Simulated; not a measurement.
The reference is CsCl in the CsCl type structure (space group Pm-3m, No. 221; a = 4.205 Å). Axes: x, y, z lie along the cube axes.

(Cell as relaxed with PBE.)

Levels (PAW): PBE (420 eV, no spin-orbit coupling); r2SCAN (500 eV, without spin-orbit coupling).

Each level relaxes its own structure.

```csv
base,PBE,r2SCAN
volume per atom,37.18 Å³,35.49 Å³
lattice parameter a,4.205 Å,4.140 Å
band gap,5.01 eV,5.91 eV
```

It is then changed as follows: compressive biaxial strain of 0.56 % in the plane normal to [001], as in epitaxy on a mismatched substrate; the out-of-plane cell vector and the atoms relax.

| quantity | PBE | r2SCAN |
|---|---|---|
| out-of-plane strain | +0.22 % | +0.28 % |
| shift of the gap caused by the change | +0.03 eV | -0.03 eV |
| band gap | 5.04 eV | 5.88 eV |
| valence-band top at Γ (three highest levels, from the VBM) | 0.00, 0.00, -0.02 eV | 0.00, 0.00, -0.03 eV |
| electron mass | 0.36 mₑ (at Γ) | 0.37 mₑ out of plane, 0.74 mₑ in plane (at Γ) |

PBE's out-of-plane strain lies 0.06 % below r2SCAN's; PBE's shift of the gap caused by the change lies 0.06 eV above r2SCAN's; PBE's band gap lies 0.845 eV below r2SCAN's. Neither level is exact; r2SCAN is the comparison here, not a measurement.

Effective masses come from finite differences of ±0.01 Å⁻¹. Whether these cells are dynamically stable was not tested.
